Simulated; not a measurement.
An input (PBE (plane waves to 420 eV, PAW, without spin-orbit coupling)):

Input:
```yaml
crystal:
  lattice:
    - [0.0402604546, 2.3544125517, 2.3544125517]
    - [2.3544125517, 0.0402604546, 2.3544125517]
    - [2.3946730063, 2.3946730063, 0]
  atoms:
    - { symbol: Zr, position: [0, 0, 0] }
    - { symbol: C, position: [0.5, 0.5, 0.5] }
basis: { ecutwfc: 420, ecutrho_ratio: 4, xc_grid: 2, fft_grid_basis: typed }
kpoints: { mp_grid: { grid: [21, 21, 21] } }
hamiltonian:
  xc: pbe
  dispersion: none
  pseudopotentials: { kind: paw }
scf: { occupations: { method: fermi_dirac, width: 0.1 }, convergence: { dr2_threshold: 0.0000000002 } }
relax: { f_tol: 0.005, max_steps: 50 }
output: { forces: true, stress: true }
checkpoint: { write: state.ck, write_every: 1000 }
```

Which symmetry and how many k-points will the program report, and about how many plane waves at Γ?

Space group Immm (ITA 71) with 8 operations, k-points 1331 of 9261, and 531 plane waves at Γ.

The cells carry an imposed strain or load. No phonon test of stability was made. All final runs are without spin polarisation. The cell was made from ZrC in the rock salt structure (space group Fm-3m, No. 225) by this change: tensor shear ε_xy = +1.71 %.
